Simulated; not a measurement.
We consider MgO₂H₂ (P-3m1, No. 164), described by PBEsol (plane waves, PAW).

Numerical settings: plane-wave cutoff 520 eV, 12×12×8 k mesh (along the axes of the cell as run), Fermi–Dirac smearing 0.01 eV, scalar-relativistic PAW data made under PBE.

Response to compression and expansion:

Shape and atoms are relaxed at each volume.

| V (Å³/atom) | P (GPa) | direct gap at Γ (eV) | c (Å) | a (Å) |
|---|---|---|---|---|
| 7.560 | 2.40 | 4.605 | 4.475 | 3.123 |
| 7.717 | 1.08 | 4.487 | 4.525 | 3.138 |
| 7.875 | 0.00 | 4.374 | 4.580 | 3.151 |
| 8.032 | -0.91 | 4.265 | 4.637 | 3.162 |
| 8.190 | -1.63 | 4.160 | 4.699 | 3.172 |

A straight line through the gaps at Γ against ln V gives a volume deformation potential dE_g(Γ)/d ln V of -5.6 eV: the gap at Γ widens under compression.
